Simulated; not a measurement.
# A computed series for I4mm Co5Ge7: pressure series

The parent structure is Co5Ge7 (space group I4mm, No. 107; a = 7.533 Å, c = 5.716 Å; non-magnetic; a known phase of the Co–Ge system, its start built by putting the elements on the sites of a structure type).

Cell and atoms are relaxed at each pressure.

All numbers come from plane-wave PAW DFT at the PBEsol level (unnamed code 420 eV), no spin-orbit coupling.

```tsv
pressure (GPa)	volume per atom (Å³/atom)
-2	13.689
0	13.515
0.3	13.491
0.7	13.458
1.5	13.393
3	13.278
5	13.132
7.5	?
10	12.806
```

Q: Fit the third-order Birch–Murnaghan form P(V) = (3B₀/2)[(V₀/V)^(7/3) − (V₀/V)^(5/3)]·[1 + (3/4)(B₀′ − 4)((V₀/V)^(2/3) − 1)] (squares taken in P) to the rows shown and predict the withheld row.

A: Least squares on the printed values gives V₀ = 13.515 Å³/atom, B₀ = 162 GPa, B₀′ = 5.1; this predicts 12.963 Å³/atom, and the run gives 12.964 Å³/atom, in agreement.

Load acts through the strain it causes; cell and atoms are relaxed under it. Whether these cells are dynamically stable was not tested. No other phases were tried under pressure. Starting moments died away, wholly or in part, for the base; another magnetic solution may exist. All final runs are without spin polarisation. An odd electron count without spin: Co5Ge7.
